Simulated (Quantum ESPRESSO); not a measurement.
**Parameter sweep on ZnSO5 (C2/c, 14 atoms in the cell)**

```yaml
crystal:
  lattice:
    - [3.43900, -3.88911, 0.00000]
    - [3.43900, 3.88911, 0.00000]
    - [-3.38117, 0.00000, 6.51509]
  atoms:
    - { symbol: Zn, position: [0.00000, 0.00000, 0.00000] }
    - { symbol: Zn, position: [0.00000, 0.00000, 0.50000] }
    - { symbol: S, position: [0.65952, 0.34048, 0.75000] }
    - { symbol: S, position: [0.34048, 0.65952, 0.25000] }
    - { symbol: O, position: [0.10473, 0.89527, 0.75000] }
    - { symbol: O, position: [0.89527, 0.10473, 0.25000] }
    - { symbol: O, position: [0.86657, 0.33221, 0.65074] }
    - { symbol: O, position: [0.13343, 0.66779, 0.34926] }
    - { symbol: O, position: [0.66779, 0.13343, 0.84926] }
    - { symbol: O, position: [0.33221, 0.86657, 0.15074] }
    - { symbol: O, position: [0.72238, 0.62082, 0.90032] }
    - { symbol: O, position: [0.27762, 0.37918, 0.09968] }
    - { symbol: O, position: [0.37918, 0.27762, 0.59968] }
    - { symbol: O, position: [0.62082, 0.72238, 0.40032] }
```

Base run A: PBEsol, GBRV 1.5 ultrasoft (PBESOL) pseudopotentials run with Quantum ESPRESSO, self-consistent single point.

Its settings: ecutwfc = 50 Ry; ecutrho = 250 Ry; occupations = smearing; smearing = gauss; degauss = 0.019992 Ry; potentials = {Zn: zn_pbesol_v1.uspp.F.UPF, S: s_pbesol_v1.4.uspp.F.UPF, O: o_pbesol_v1.2.uspp.F.UPF}; K_POINTS = automatic 6 6 4 0 0 0; conv_thr = 1e-11 Ry; mixing_beta = 0.5.

The starting cell comes from a database of computed structures (which also holds hypothetical and non-ambient phases and stackings), without a prior relaxation at this level. Its lattice was rescaled by a random factor within 2.5 % of one. The structure is that of the hydrate ZnSO4·H2O (kieserite type) with the hydrogen atoms missing, so it is a hypothetical compound: one oxygen per formula unit is bound to zinc only and lacks electrons to fill its 2p shell. All runs are without spin polarization; a magnetic state, which may well lie lower, was not tried, and the dependence on smearing below holds for the non-magnetic state only. In the base run, forces exceed 1 eV/Å. The run gives no clean gap (levels at the Fermi energy touch, overlap or are partly filled at this smearing), which alone does not show that the compound is a metal.

ΔF is the free energy per atom less that of run A. 

```csv
run,degauss,ΔF (meV/atom),pressure (GPa),largest force (eV/Å),TS (meV/atom)
A,0.019992 Ry,0.00,1.83,1.388,41.7
B,0.000146997 Ry,25.3,1.38,1.478,0.0
C,0.000734986 Ry,25.2,1.38,1.477,0.1
D,0.0018375 Ry,24.9,1.38,1.479,0.7
E,0.0036749 Ry,23.9,1.39,1.480,2.5
F,0.0073499 Ry,20.6,1.45,1.470,8.0
G,0.011025 Ry,16.0,1.54,1.451,15.8
H,0.0147 Ry,10.1,1.65,1.427,25.5
I,0.02205 Ry,-4.4,1.90,1.373,48.6
J,0.036749 Ry,-41.6,2.37,1.276,102.9
K,0.058799 Ry,-109.1,2.92,1.187,192.4
```

Run B against A: The free energy rises by 25.3 meV/atom, the pressure goes from 1.83 to 1.38 GPa and the largest force goes from 1.388 to 1.478 eV/Å.

Run E against A: The free energy rises by 23.9 meV/atom, the pressure goes from 1.83 to 1.39 GPa and the largest force goes from 1.388 to 1.480 eV/Å.
